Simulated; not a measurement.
We consider L1₀ (CuAu-type) FePd, described by r²SCAN-D4 (plane waves, PAW).

Run with plane-wave cutoff 560 eV, 20×20×16 k mesh (along the axes of the cell as run), Fermi–Dirac smearing 0.05 eV, spin-polarised with parallel moments, scalar-relativistic PAW data made under PBE.

Computed points:

```csv
V (Å³/atom),E − E_lowest (meV/atom),P (GPa)
13.047,13.22,8.14
13.318,3.16,3.81
13.590,0.00,-0.01
13.862,2.96,-3.41
14.134,11.35,-6.44
```

Problem. What bulk modulus B0 and pressure derivative B′ does a third-order Birch–Murnaghan fit give?

Solution. V0 = 13.589 Å³/atom, B0 = 180 GPa, B′ = 5.0 (fit to the energies at full precision).

Shape and atoms are relaxed at each volume.

Note: the bulk modulus comes from volumes at which shape and atoms were relaxed.

The program is a quantum-chemistry and plane-wave code.
